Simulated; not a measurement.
Ba: alloy series

Consider Ba in the bcc (W type) structure (space group Im-3m, No. 229; a = 5.020 Å).

The other end (x = 1) is Ca in the bcc (W type) structure (space group Im-3m, No. 229; a model cell): 42.15 Å³/atom, gap zero; this end may not be an ambient phase.

Ca replaces a fraction x of Ba; each row is one arrangement (x, atoms in the cell, starting space group or random), fully relaxed.

Levels (PAW): PBE (420 eV, spin-orbit coupling left out); r2SCAN (500 eV, no SOC).

The base cell above is that of PBE; each level relaxes its own structures.

```json
[
 {"case": "x(Ca) = 0.25, 4 atoms, Fm-3m", "volume per atom, PBE": "57.15 Å³", "volume per atom, r2SCAN": "59.00 Å³"},
 {"case": "x(Ca) = 0.333, 3 atoms, P-3m1", "volume per atom, PBE": "54.77 Å³", "volume per atom, r2SCAN": "55.87 Å³"},
 {"case": "x(Ca) = 0.5, 4 atoms, P2_1/m", "volume per atom, PBE": "52.53 Å³", "volume per atom, r2SCAN": "53.95 Å³"}
]
```

PBE lies below r2SCAN in every row, by 1.10 Å³ to 1.85 Å³. They put the cases in the same order.

Each cell is one ordered arrangement of few atoms, which overstates ordering effects compared with a random alloy. Stability against distortions was not tested. This is not the structure that Ca has at room temperature and ambient pressure.
